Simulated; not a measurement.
The structure below was relaxed with Kohn–Sham DFT with the PBEsol functional, run with PAW and 420 eV plane waves, spin-orbit coupling left out, at P = 10 GPa.

```yaml
crystal:
  lattice:
    - [1.44595, -2.62328, 0.00000]
    - [1.44595, 2.62328, 0.00000]
    - [0.00000, 0.00000, 3.20997]
  atoms:
    - { symbol: B, position: [0.34360, 0.65640, 0.58963] }
    - { symbol: B, position: [0.65640, 0.34360, 0.41037] }
    - { symbol: B, position: [0.84360, 0.15640, 0.91037] }
    - { symbol: B, position: [0.15640, 0.84360, 0.08963] }
```

Find the space group and the Wyckoff positions.

Space group Cmce (No. 64); a = 2.8919 Å, b = 5.2466 Å, c = 3.2100 Å, α = 90.00°, β = 90.00°, γ = 90.00°

```csv
atom,site,symmetry,x,y,z
B,8f,m..,0.0000,0.1564,0.0896
```

Describe the coordination.

The crystal has 8 atoms in its conventional cell. Conventional cell: a = 2.8919 Å, b = 5.2466 Å, c = 3.2100 Å, α = β = γ = 90.00°. B is coordinated by 7 B at 1.739–1.882 Å. (Neighbours: up to the widest gap in distance over summed covalent radii, below 1.35, at either atom.)

Each relaxation kept the symmetry of its starting cell; stability was not tested.
